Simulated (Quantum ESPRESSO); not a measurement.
## A self-consistent single point of Cr₃Ni (I4/mmm, 4 atoms in the cell) with Quantum ESPRESSO

Computed with PBEsol, GBRV 1.5 ultrasoft (PBESOL) pseudopotentials (plane waves; Quantum ESPRESSO).

This input was run:

```fortran
&control
 calculation = 'scf'
 prefix = 'run'
 outdir = './out'
 pseudo_dir = './'
 tprnfor = .true.
 tstress = .true.
/
&system
 ibrav = 7
 A = 3.5823520000
 C = 7.1388760000
 nat = 4
 ntyp = 3
 ecutwfc = 50
 ecutrho = 400
 occupations = 'smearing'
 smearing = 'gauss'
 degauss = 0.019992
 nspin = 2
 starting_magnetization(1) = 0.214
/
&electrons
 conv_thr = 1.0d-9
 mixing_beta = 0.4
/
ATOMIC_SPECIES
Cr1   51.9961  cr_pbesol_v1.5.uspp.F.UPF
Cr2   51.9961  cr_pbesol_v1.5.uspp.F.UPF
Ni    58.6934  ni_pbesol_v1.4.uspp.F.UPF
ATOMIC_POSITIONS crystal
Cr1   0.0000000000    0.5000000000    0.5000000000
Cr2  -0.5000000000    0.2500000000    0.7500000000
Cr2  -0.5000000000    0.7500000000    0.2500000000
Ni    0.0000000000    0.0000000000    0.0000000000
K_POINTS automatic
7 7 7  0 0 0
```

Output (repeated stretches shortened):

```
     G-vector sticks info
     --------------------
     sticks:   dense  smooth     PW     G-vecs:    dense   smooth      PW
     Sum        1629     815    255                41823    14795    2541

     bravais-lattice index     =            7
     lattice parameter (alat)  =       6.7697  a.u.
     unit-cell volume          =     309.1242 (a.u.)^3
     number of atoms/cell      =            4
     number of atomic types    =            3
     number of electrons       =        60.00
     number of Kohn-Sham states=           36
     kinetic-energy cutoff     =      50.0000  Ry
     charge density cutoff     =     400.0000  Ry
     scf convergence threshold =      1.0E-09
     mixing beta               =       0.4000
     number of iterations used =            8  plain     mixing
     Exchange-correlation= SLA  PW   PSX  PSC
                           (   1   4  10   8   0   0   0)

     crystal axes: (cart. coord. in units of alat)
               a(1) = (   0.500000  -0.500000   0.996395 )
               a(2) = (   0.500000   0.500000   0.996395 )
               a(3) = (  -0.500000  -0.500000   0.996395 )

     reciprocal axes: (cart. coord. in units 2 pi/alat)
               b(1) = (  1.000000 -1.000000  0.000000 )
               b(2) = (  0.000000  1.000000  0.501809 )
               b(3) = ( -1.000000  0.000000  0.501809 )

     ./cr_pbesol_v1.5.uspp.F.UPF
     Pseudo is Ultrasoft + core correction, Zval = 14.0
     Using radial grid of  857 points,  6 beta functions with:
     Q(r) pseudized with  8 coefficients,  rinner =    0.950   0.950   0.950
                                                       0.950   0.950

     ./cr_pbesol_v1.5.uspp.F.UPF
     Pseudo is Ultrasoft + core correction, Zval = 14.0
     Using radial grid of  857 points,  6 beta functions with:
     Q(r) pseudized with  8 coefficients,  rinner =    0.950   0.950   0.950
   [... lines left out ...]
     Starting magnetic structure
     atomic species   magnetization
     Cr1             0.214
     Cr2             0.000
     Ni              0.000

     16 Sym. Ops., with inversion, found

   Cartesian axes

     site n.     atom                  positions (alat units)
         1        Cr1    tau(   1) = (   0.0000000   0.0000000   0.9963951  )
         2        Cr2    tau(   2) = (  -0.5000000   0.0000000   0.4981976  )
         3        Cr2    tau(   3) = (   0.0000000   0.5000000   0.4981976  )
         4        Ni     tau(   4) = (   0.0000000   0.0000000   0.0000000  )

     number of k points=    40  Gaussian smearing, width (Ry)=  0.0200
                       cart. coord. in units 2pi/alat
        k(    1) = (   0.0000000   0.0000000   0.0000000), wk =   0.0029155
        k(    2) = (  -0.1428571   0.0000000   0.0716870), wk =   0.0233236
        k(    3) = (  -0.2857143   0.0000000   0.1433740), wk =   0.0233236
   [... 37 lines left out ...]

     Dense  grid:    41823 G-vectors     FFT dimensions: (  54,  54,  54)

     Smooth grid:    14795 G-vectors     FFT dimensions: (  40,  40,  40)

     Initial potential from superposition of free atoms

     starting charge      55.0000, renormalised to      60.0000

     negative rho (up, down):  1.235E-03 1.109E-03
     Self-consistent Calculation

     iteration #  1     ecut=    50.00 Ry     beta= 0.40
     Davidson diagonalization with overlap
     ethr =  1.00E-02,  avg # of iterations =  5.2

     negative rho (up, down):  1.515E-03 1.770E-03

     total energy              =    -846.40182480 Ry
     estimated scf accuracy    <      54.84876820 Ry

     total magnetization       =     1.27 Bohr mag/cell
     absolute magnetization    =     1.51 Bohr mag/cell

     iteration #  2     ecut=    50.00 Ry     beta= 0.40
     Davidson diagonalization with overlap
     ethr =  1.00E-02,  avg # of iterations =  4.6

     negative rho (up, down):  2.314E-03 2.849E-03

     total energy              =    -867.01996110 Ry
     estimated scf accuracy    <      54.19719040 Ry

     total magnetization       =     1.20 Bohr mag/cell
     absolute magnetization    =     1.29 Bohr mag/cell

     iteration #  3     ecut=    50.00 Ry     beta= 0.40
     Davidson diagonalization with overlap
     ethr =  1.00E-02,  avg # of iterations =  3.9

   [... lines left out ...]
     absolute magnetization    =     1.36 Bohr mag/cell

   [... 30 blocks of this kind left out ...]

     iteration # 34     ecut=    50.00 Ry     beta= 0.40
     Davidson diagonalization with overlap
     ethr =  7.65E-12,  avg # of iterations =  8.2

     negative rho (up, down):  1.277E-03 1.318E-03

     total energy              =    -869.21128827 Ry
     estimated scf accuracy    <          1.0E-09 Ry

     total magnetization       =     0.40 Bohr mag/cell
     absolute magnetization    =     0.74 Bohr mag/cell

     iteration # 35     ecut=    50.00 Ry     beta= 0.40
     Davidson diagonalization with overlap
     ethr =  1.72E-12,  avg # of iterations =  7.3

     negative rho (up, down):  1.277E-03 1.318E-03

     Magnetic moment per site  (integrated on atomic sphere of radius R)
     atom   1 (R=0.291)  charge= 12.3541  magn=  0.4409
     atom   2 (R=0.291)  charge= 12.3356  magn= -0.0743
     atom   3 (R=0.291)  charge= 12.3356  magn= -0.0743
     atom   4 (R=0.291)  charge= 16.9199  magn=  0.0788
     End of self-consistent calculation

 ------ SPIN UP ------------

          k = 0.0000 0.0000 0.0000 (  1855 PWs)   bands (ev):

   -84.6123 -52.6974 -52.4940 -52.4290 -45.1751 -45.1751 -45.0814 -24.3390
   -24.1836 -24.1836 -24.1627 -24.1627 -23.9607 -23.7049 -23.6894 -23.6894
    10.5393  14.2077  14.9169  15.0925  15.5258  16.0624  16.0624  16.8299
    16.8299  17.4608  17.7664  17.7664  17.8368  18.7577  19.7538  19.8373
    20.0941  20.7697  20.8635  20.8635

          k =-0.1429 0.0000 0.0717 (  1851 PWs)   bands (ev):

   -84.6123 -52.6888 -52.4961 -52.4356 -45.1752 -45.1751 -45.0813 -24.3315
   -24.2255 -24.2106 -24.1171 -24.1164 -23.9381 -23.7345 -23.7095 -23.7020
    10.8814  14.3972  15.0623  15.1606  15.5767  15.8869  15.9462  16.7962
    16.9203  17.4736  17.7941  17.8548  17.9322  18.6466  19.6731  19.8161
    19.8590  19.9806  20.5847  20.7374

   [... 38 blocks of this kind left out ...]

 ------ SPIN DOWN ----------

          k = 0.0000 0.0000 0.0000 (  1855 PWs)   bands (ev):

   -84.5046 -52.6640 -52.5123 -52.1260 -45.0537 -45.0537 -45.0129 -24.2973
   -24.2382 -24.2382 -24.0534 -23.8572 -23.8572 -23.5594 -23.5594 -23.4802
    10.5738  14.2519  14.9784  15.3150  15.4781  16.1501  16.1501  16.7977
    16.7977  17.4545  17.9026  17.9588  17.9588  19.1758  19.6647  20.0429
    20.3865  20.7447  20.9136  20.9136

          k =-0.1429 0.0000 0.0717 (  1851 PWs)   bands (ev):

   -84.5046 -52.6552 -52.5189 -52.1282 -45.0538 -45.0537 -45.0128 -24.2939
   -24.2200 -24.2133 -24.0744 -23.8749 -23.8588 -23.5667 -23.5606 -23.4870
    10.9159  14.4417  15.1249  15.3738  15.5397  15.9598  16.0168  16.7893
    16.9174  17.4968  17.9441  17.9733  18.0611  19.0224  19.6971  19.7900
    20.0500  20.2454  20.5628  20.7585

   [... 38 blocks of this kind left out ...]

     the Fermi energy is    18.6929 ev

!    total energy              =    -869.21128830 Ry
     estimated scf accuracy    <          8.6E-10 Ry
     smearing contrib. (-TS)   =      -0.01427080 Ry
     internal energy E=F+TS    =    -869.19701750 Ry

     The total energy is F=E-TS. E is the sum of the following terms:
     one-electron contribution =    -376.33872476 Ry
     hartree contribution      =     223.25578176 Ry
     xc contribution           =    -101.76686246 Ry
     ewald contribution        =    -614.34721204 Ry

     total magnetization       =     0.40 Bohr mag/cell
     absolute magnetization    =     0.73 Bohr mag/cell

     convergence has been achieved in  35 iterations

     negative rho (up, down):  1.277E-03 1.318E-03

     Forces acting on atoms (cartesian axes, Ry/au):

     atom    1 type  1   force =     0.00000000    0.00000000   -0.00000000
   [... zero for the other atoms too ...]

     Total force =     0.000000     Total SCF correction =     0.000000

     negative rho (up, down):  1.277E-03 1.318E-03
          total   stress  (Ry/bohr**3)                   (kbar)     P=      -87.11
  -0.00059278   0.00000000   0.00000000          -87.20        0.00        0.00
   0.00000000  -0.00059278  -0.00000000            0.00      -87.20       -0.00
   0.00000000  -0.00000000  -0.00059091            0.00       -0.00      -86.93

   JOB DONE.
```

The run converged in 35 iterations.

The starting cell comes from a database of computed structures (which also holds hypothetical and non-ambient phases and stackings), without a prior relaxation at this level. Its lattice was rescaled by a random factor within 2.5 % of one. The moments shrank to a small part of their start, a low-spin state that need not be the lowest. With a pressure of about -9 GPa the cell is away from its equilibrium volume at this level.

Cost on one core of a shared machine: roughly 6 min.
